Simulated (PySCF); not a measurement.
PySCF 2.14.0, PBE/def2-svp, df: Mg(SMe)2 (C[S][Mg][S]C), 11 atoms. The geometry is a generated start, not checked to be a minimum at this level.

```yaml
task: energy
method: pbe
basis: def2-svp
two_electron_scheme: density fitting
mol.max_memory: 3000 MB
mf.max_cycle: 100
mf.conv_tol: 1e-09 (default)
mf.grids.level: 3 (default)
basis_functions: 112
grid_points: 143424
```

```xyz
11

Mg     0.1268     0.2901     0.0676
S     -2.0040     0.9088    -0.6839
C     -2.8547     0.9930     0.9378
H     -2.9119    -0.0013     1.3823
H     -3.8563     1.3613     0.7329
H     -2.3405     1.6864     1.6042
S      2.1538    -0.6905     0.7119
C      2.8118    -1.0749    -0.9537
H      2.2105    -1.8540    -1.4234
H      3.8240    -1.4416    -0.8008
H      2.8405    -0.1772    -1.5747
```

With the defaults (mf.DIIS = CDIIS, mf.diis = true, newton = off, mf.diis_damp = 0, mf.init_guess = minao, mf.damp = 0, mf.diis_start_cycle = 1, mf.diis_space = 8) it converges in 13 Fock builds. One run each on 2 threads, 1 BLAS thread, with these changes:
- mf.diis_space = 20
- mf.diis_damp = 0.3
- mf.diis_space = 3
- newton = Hessian by the SCF's own integrals
- mf.init_guess = atom
- mf.diis = false
- mf.diis_space = 5
- mf.damp = 0.7, mf.diis_start_cycle = 8
- mf.DIIS = EDIIS

Which of these changes keep the SCF from converging, or lead it to another solution?

No convergence: mf.DIIS = EDIIS; mf.diis = false (the run ends without SCF convergence in 100 cycles). The rest reach the solution of the defaults.

```tsv
setting	Fock builds	end
mf.diis_damp = 0.3	12	same solution
the defaults	13	same solution
mf.init_guess = atom	13	same solution
mf.diis_space = 20	13	same solution
mf.diis_space = 5	13	same solution
mf.damp = 0.7, mf.diis_start_cycle = 8	15	same solution
mf.diis_space = 3	18	same solution
newton = Hessian by the SCF's own integrals	24	same solution
mf.DIIS = EDIIS	101	no convergence
mf.diis = false	101	no convergence
```

Under newton the count holds the products with the orbital Hessian.
